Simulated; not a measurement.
CdCO3 (R-3c, No. 167): band gap by level of theory

No measured value is used here.

| level (code) | value (eV) | cell (Å³/atom) |
|---|---|---|
| LDA | 2.99 | 10.91 |
| PBEsol | 2.80 | 11.41 |
| r²SCAN | 3.47 | 11.50 |
| r²SCAN-D4 | 3.52 | 11.39 |
| r²SCAN+rVV10 | 3.49 | 11.33 |
| HSE06 | 4.74 | 11.50 |
| PBE0 | 5.50 | 11.50 |

Computed values are for a static lattice. Levels without +SOC have no spin–orbit coupling; where heavier elements are present it shifts gaps, mostly down, and can invert bands.  LDA, PBEsol, r²SCAN, r²SCAN-D4, r²SCAN+rVV10, HSE06, PBE0: the gap is read on the k mesh or supercell of the run alone and can be too large. Values are at the level's own equilibrium cell; HSE06 at the r²SCAN cell; PBE0 at the r²SCAN cell. K meshes differ between the levels. The program's density-functional and Hartree–Fock values are scalar-relativistic unless marked +SOC, with PAW data made under PBE.

The program is a quantum-chemistry and plane-wave code.
